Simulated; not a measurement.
**Effective masses and thermopower of GaN under load (space group F-43m)**

Data:

```xyz
2
Lattice="0.0000 2.3061 2.3061 2.3061 0.0000 2.3061 2.3061 2.3061 0.0000" Properties=species:S:1:pos:R:3 pbc="T T T"
Ga     0.0000     0.0000     0.0000
N      1.1531     1.1531     1.1531
```

These are PBE with spin-orbit coupling, rigid bands (plane waves, PAW) values and carry that method's errors. Condition of this run: hydrostatic pressure of -12 GPa (compression positive) (the target of the relaxation). Geometry: cell and atoms relaxed with PBEsol, then loaded as said.

* **band gap**: 1.27 eV
* **electron conductivity mass (300 K, dilute)**: 0.133 mₑ
* **hole conductivity mass (300 K, dilute)**: 1.03 mₑ
* **effective density of states N_c (300 K)**: 1.2e18 cm⁻³
* **effective density of states N_v (300 K)**: 1.2e20 cm⁻³
* **density-of-states mass, electrons**: 0.128 mₑ
* **density-of-states mass, holes**: 2.9 mₑ
* **Seebeck coefficient, n-type 1e19 cm⁻³, 300 K**: -81 μV/K
* **best n-type power factor at 300 K for τ = 10 fs (best axis; densities from 1e16 to 1e21 cm⁻³ tried, whether or not they can be reached)**: 1.38 μW/(cm·K²) at 3e18 cm⁻³
* **Seebeck coefficient, p-type 1e19 cm⁻³, 300 K**: 442 μV/K
* **best p-type power factor at 300 K for τ = 10 fs (best axis; densities from 1e16 to 1e21 cm⁻³ tried, whether or not they can be reached)**: 22 μW/(cm·K²) at 3e20 cm⁻³

Rigid bands; masses and Seebeck coefficients take one relaxation time τ for all states and one kind of carrier; polarons and phonon drag are left out. Geometry: cell and atoms relaxed with PBEsol.

GaN under load (space group F-43m) is not the form stable at room temperature and pressure; it is a metastable, high-pressure, high- or low-temperature or hypothetical form.
